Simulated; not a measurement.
```
CELL_PARAMETERS angstrom
      4.38321     0.00000     0.00000
      0.00000     7.15444     0.00000
      0.00000     0.00000    22.27120
ATOMIC_POSITIONS crystal
  Zn 0.00000 0.99405 0.99880
  Se 0.00000 0.35577 0.00694
  Zn 0.50000 0.49405 0.05059
  Se 0.50000 0.85577 0.04244
  Cd 0.50000 0.99819 0.15417
  Se 0.50000 0.37769 0.15542
  Cd 0.00000 0.50345 0.21213
  Se 0.00000 0.87926 0.21246
  Cd 0.00000 0.00348 0.32600
  Se 0.00000 0.37921 0.32572
  Cd 0.50000 0.50343 0.38257
  Se 0.50000 0.87914 0.38278
  Cd 0.50000 0.00330 0.49640
  Se 0.50000 0.37904 0.49619
  Cd 0.00000 0.50330 0.55299
  Se 0.00000 0.87904 0.55320
  Cd 0.00000 0.00343 0.66682
  Se 0.00000 0.37914 0.66661
  Cd 0.50000 0.50348 0.72338
  Se 0.50000 0.87921 0.72366
  Cd 0.50000 0.00345 0.83726
  Se 0.50000 0.37926 0.83693
  Cd 0.00000 0.49819 0.89522
  Se 0.00000 0.87769 0.89397
```

These are PBE (plane waves to 420 eV, PAW) values and carry that method's errors. Spin–orbit coupling is left out; PBE gaps are too small against experiment. Its k-point mesh 6×4×1, Fermi–Dirac width 0.01 eV.

Question: This cell holds two materials in layers. Name them, and give its gap.

Answer: A (10-10) superlattice of 1 layers of ZnSe and 5 of CdSe (both in the wurtzite type), in-plane lattice that of CdSe; the cell holds Zn2Se12Cd10 (ZnSe held in this type, which need not be the stable form).
* **strain of bulk ZnSe held on this lattice, in plane and along the normal**: +8.29 and +7.64 %, then -5.21 %
* **PBE gap of the superlattice over the mesh and listed points off it**: 0.52 eV
